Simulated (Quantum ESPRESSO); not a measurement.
Input and output of a self-consistent single point for RbH (Fm-3m, 2 atoms in the cell) (Quantum ESPRESSO).

Method of the run: LDA (PZ), GBRV 1.5 ultrasoft (LDA) pseudopotentials (plane waves; Quantum ESPRESSO).

The change in words: lattice scaled by 0.98; K_POINTS: automatic 7 7 7 0 0 0 → automatic 14 14 14 0 0 0. Reference geometry:
```xyz
2
Lattice="0.0000 2.9891 2.9891 2.9891 0.0000 2.9891 2.9891 2.9891 0.0000" Properties=species:S:1:pos:R:3 pbc="T T T"
Rb     2.9891     2.9891     2.9891
H      0.0000     0.0000     0.0000
```

Reference input (self-consistent single point, DFT, LDA (PZ), plane waves, GBRV 1.5 ultrasoft (LDA) pseudopotentials): ecutwfc = 40 Ry; ecutrho = 200 Ry; occupations = fixed; potentials = {Rb: rb_lda_v1.uspp.F.UPF, H: h_lda_v1.4.uspp.F.UPF}; K_POINTS = automatic 7 7 7 0 0 0; nbnd = 11; conv_thr = 1e-11 Ry; mixing_beta = 0.4. This run's input differs from it in these lines:

```diff
@@ -28,7 +28,7 @@
 K_POINTS automatic
-7 7 7  0 0 0
+14 14 14  0 0 0
 CELL_PARAMETERS angstrom
-   0.00000000     2.98906000     2.98906000
-   2.98906000     0.00000000     2.98906000
-   2.98906000     2.98906000     0.00000000
+   0.00000000     2.92927900     2.92927900
+   2.92927900     0.00000000     2.92927900
+   2.92927900     2.92927900     0.00000000
```

Log, with long lists cut:

```
     Self-consistent Calculation

     iteration #  1     ecut=    40.00 Ry     beta= 0.40

---- Real-time Memory Report at c_bands before calling an iterative solver
            90 MiB given to the printing process from OS
            42 MiB allocation reported by mallinfo(arena+hblkhd)
------------------

     negative rho (up, down):  6.446E-02 0.000E+00

     total energy              =     -54.42196684 Ry
     estimated scf accuracy    <       0.30887840 Ry

     iteration #  2     ecut=    40.00 Ry     beta= 0.40

---- Real-time Memory Report at c_bands before calling an iterative solver
   [... lines left out ...]
           122 MiB given to the printing process from OS
            51 MiB allocation reported by mallinfo(arena+hblkhd)
------------------

     negative rho (up, down):  6.425E-02 0.000E+00

     total energy              =     -54.44166860 Ry
     estimated scf accuracy    <          8.9E-10 Ry

     iteration # 12     ecut=    40.00 Ry     beta= 0.40

---- Real-time Memory Report at c_bands before calling an iterative solver
           122 MiB given to the printing process from OS
            51 MiB allocation reported by mallinfo(arena+hblkhd)
------------------

     negative rho (up, down):  6.425E-02 0.000E+00
     End of self-consistent calculation

     highest occupied, lowest unoccupied level (ev):     2.6764    5.1409

!    total energy              =     -54.44166860 Ry
     estimated scf accuracy    <          4.7E-12 Ry

     convergence has been achieved in  12 iterations

     negative rho (up, down):  6.425E-02 0.000E+00

     Forces acting on atoms (cartesian axes, Ry/au):

     atom    1 type  1   force =    -0.00000000    0.00000000    0.00000000
     atom    2 type  2   force =     0.00000000    0.00000000    0.00000000

     Total force =     0.000000     Total SCF correction =     0.000000

     negative rho (up, down):  6.425E-02 0.000E+00
          total   stress  (Ry/bohr**3)                   (kbar)     P=       -5.36
  -0.00003642   0.00000000   0.00000000           -5.36        0.00        0.00
   0.00000000  -0.00003642   0.00000000            0.00       -5.36        0.00
   0.00000000   0.00000000  -0.00003642            0.00        0.00       -5.36

   JOB DONE.
```

The run converged in 12 iterations. Against the reference run the free energy goes down by 8.6 meV/atom, the pressure goes from -1.22 to -0.54 GPa and the gap on the mesh goes from 2.843 to 2.464 eV.

The starting cell comes from a database of computed structures (which also holds hypothetical and non-ambient phases and stackings), without a prior relaxation at this level. Its lattice was rescaled by up to half a per cent. For this run, on top of that: lattice scaled by 0.98.
